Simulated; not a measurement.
For MoSi₂ (P6₂22, No. 180, 9 atoms in the cell; start mp-8938; a measured phase of this formula has another space group), PBE (PAW) gives:

- lattice constant a: 4.613 Å
- lattice parameter c: 6.609 Å
- cohesive energy: 5.61 eV/atom

Task: What does r²SCAN+rVV10 (PAW) give for the same quantities?

Result: 
- lattice constant a: 4.577 Å (drops by 0.8 %)
- lattice parameter c: 6.570 Å (falls by 0.6 %)
- cohesive energy: 5.68 eV/atom (grows by 0.07 eV/atom)

Changes are worked out from the printed values.

Unless a cell is named, each level is at its own relaxed cell (PBE 13.53, r²SCAN+rVV10 13.24 Å³/atom).

Caveats: the relaxation could not lower the start's symmetry, so the cell can be a saddle point above a distorted one (PBE, r²SCAN+rVV10). The program's density-functional and Hartree–Fock values are scalar-relativistic unless marked +SOC, with PAW data made under PBE.

A start named mp-… is a Materials Project structure, which need not be a measured phase.
